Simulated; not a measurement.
**A computed series for TiC: pressure series**

Take TiC in the rock salt structure (space group Fm-3m, No. 225; a = 4.333 Å) as the base.

Cell and atoms are relaxed at each pressure.

All numbers come from PBE, PAW, 420 eV (spin-orbit coupling left out), earlier PAW set.

Notes on the quantities. enthalpy: H = E + PV relative to the base's energy.

| change | shortest interatomic distance | density | enthalpy |
|---|---|---|---|
| base | 2.166 Å | 4.89 g/cm³ | – |
| pressure −2 GPa | (withheld) | (withheld) | -0.13 eV/atom |
| pressure −1 GPa | 2.169 Å | 4.87 g/cm³ | -0.06 eV/atom |
| pressure 1.8 GPa | 2.161 Å | 4.92 g/cm³ | +0.11 eV/atom |
| pressure 4.2 GPa | 2.155 Å | 4.97 g/cm³ | +0.26 eV/atom |
| pressure 9 GPa | (withheld) | 5.06 g/cm³ | +0.56 eV/atom |
| pressure 18 GPa | (withheld) | 5.21 g/cm³ | +1.11 eV/atom |
| pressure 30 GPa | 2.096 Å | 5.40 g/cm³ | +1.81 eV/atom |
| pressure 45 GPa | 2.070 Å | 5.61 g/cm³ | +2.65 eV/atom |
| pressure 60 GPa | 2.047 Å | 5.80 g/cm³ | +3.47 eV/atom |

Task: Some entries are withheld; estimate them.

Result: 
- pressure −2 GPa, shortest interatomic distance: 2.172 Å
- pressure −2 GPa, density: 4.85 g/cm³
- pressure 9 GPa, shortest interatomic distance: 2.142 Å
- pressure 18 GPa, shortest interatomic distance: 2.121 Å

Load acts through the strain it causes; cell and atoms are relaxed under it. Whether these cells are dynamically stable was not tested. Competing high-pressure phases were not computed. All final runs are without spin polarisation.
